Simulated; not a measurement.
InHO2, pressure series

Start from InHO2 (space group Pmn2_1, No. 31).

Space group Pmn2₁ (No. 31); a = 3.292 Å, b = 4.563 Å, c = 5.294 Å, α = β = γ = 90.00°

```tsv
atom	site	symmetry	x	y	z
In	2a	m..	0.5000	0.2678	0.4996
H	2a	m..	0.0000	0.7906	0.4833
O	2a	m..	0.5000	0.4735	0.1343
O	2a	m..	0.0000	0.9796	0.3648
```

Cell and atoms are relaxed at each pressure.

Levels (PAW): PBEsol (420 eV, no spin-orbit coupling); HSE06 (420 eV, without spin-orbit coupling).

Band gaps by level, all at the geometries relaxed with PBEsol:

```
case               PBEsol    HSE06
----------------  -------  -------
base              1.99 eV  3.62 eV
pressure −1 GPa   1.93 eV  3.56 eV
pressure 0.3 GPa  2.00 eV  3.64 eV
pressure 3 GPa    2.11 eV  3.79 eV
pressure 5 GPa    2.18 eV  3.88 eV
pressure 7.5 GPa  2.26 eV  3.98 eV
```

Single points use the geometry relaxed with PBEsol. Load acts through the strain it causes; cell and atoms are relaxed under it. Whether these cells are dynamically stable was not tested. No other phases were tried under pressure.
